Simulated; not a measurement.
Convergence study of the plane-wave cutoff for CoO (R3m, 4 atoms in the cell)

```xyz
4
Lattice="4.2387 2.1193 2.1193 2.1193 4.2387 2.1193 2.1193 2.1193 4.2387" Properties=species:S:1:pos:R:3 pbc="T T T"
Co     0.0289     0.0289     0.0289
Co     4.2387     4.2387     4.2387
O      2.1193     2.1193     2.1193
O      6.3580     6.3580     6.3580
```
Moments meant for the start (each program seeds them in its own way; μB, in the order of the atoms Co Co O O): 3.0 -3.0 0.0 0.0.

Method: PBE (plane waves, PAW).

Base settings: basis.ecutwfc = 420 eV; kpoints.mp_grid.grid = 8 8 8; hamiltonian.xc = pbe; hamiltonian.pseudopotentials = {kind: paw} (the program's default PAW files); magnetization.spin_polarized = true; scf.occupations.method = fermi_dirac; scf.occupations.width = 0.05 eV.

The second cell is the first with its lattice scaled by 0.98.

The mesh stays at the base's, so the ladder's end is converged at best in this setting alone.

The first pressure column holds the program's estimate of the finite-basis (Pulay) stress, which hides part of the cutoff error; the other is without it.

Only quantities that move along the ladder and can be compared are tabulated.

The magnetic state is not the same in all runs (site moments differ, or a search went on to a lower state), so steps between rows are not convergence errors alone.

The count of work is k-points × plane waves × bands × iterations; it is no time. 

The starting cell has typed, rounded lattice constants, without a prior relaxation at this level. Its lattice was rescaled by up to half a per cent. One atom was moved a little off its site on purpose. The magnetic order is the one reached from the typed start; others were not searched systematically.

```tsv
basis.ecutwfc	free energy less the last step's (meV/atom)	energy of the compressed cell less the first (meV/atom)	pressure (GPa)	pressure without the Pulay estimate (GPa)	largest difference of a force vector from the last step's (eV/Å)	count of work / last
145 eV	71862.05	1583.90	165.96	-3577.22	2.030	0.034
170 eV	32758.57	317.27	-56.55	-1928.12	1.449	0.050
190 eV	18016.36	-7.56	-41.45	-1188.45	0.574	0.054
210 eV	9848.30	-35.96	-30.49	-730.19	0.333	0.058
230 eV	5347.46	-0.72	-19.62	-445.02	0.150	0.10
250 eV	2856.10	-30.41	-10.70	-265.35	0.227	0.099
295 eV	626.37	18.45	0.25	-75.77	0.063	0.17
335 eV	129.34	18.15	0.07	-20.10	0.009	0.19
380 eV	21.81	16.92	-1.12	-4.36	0.002	0.23
420 eV	6.92	16.50	-1.14	-1.90	0.001	0.24
460 eV	3.33	16.55	-1.14	-1.39	0.001	0.28
505 eV	2.04	16.51	-1.15	-1.25	0.000	0.38
565 eV	1.33	16.49	-1.16	-1.21	0.000	0.37
630 eV	0.87	16.46	-1.16	-1.20	0.000	0.46
735 eV	0.52	16.46	-1.16	-1.18	0.000	0.62
840 eV	0.30	16.46	-1.17	-1.19	0.000	0.73
1010 eV	0.00	16.44	-1.17	-1.18	0.000	1.0
```

Coarsest basis.ecutwfc that holds the forces within 0.02 eV/Å of the last step, with all finer ones: 335 eV, at 0.19 of the last step's count of work; the step before is off by 0.063 eV/Å.

Coarsest basis.ecutwfc that holds the energy of the compressed cell less the first within 1 meV/atom of the last step, with all finer ones: 380 eV, at 0.23 of the last step's count of work; the step before is off by 1.7 meV/atom.

Coarsest basis.ecutwfc that holds the free energy within 5 meV/atom of the last step, with all finer ones: 460 eV, at 0.28 of the last step's count of work; the step before is off by 6.9 meV/atom.

The energy difference between the two cells stays within 1 meV/atom of the last step's from 380 eV on, the total only from 630 eV on: much of the error is common to both cells and cancels.

At the lowest cutoff the pressure without the Pulay estimate lies 3580 GPa under the last step's, the usual sign of Pulay stress in an incomplete plane-wave basis.

Keys are those of the program.
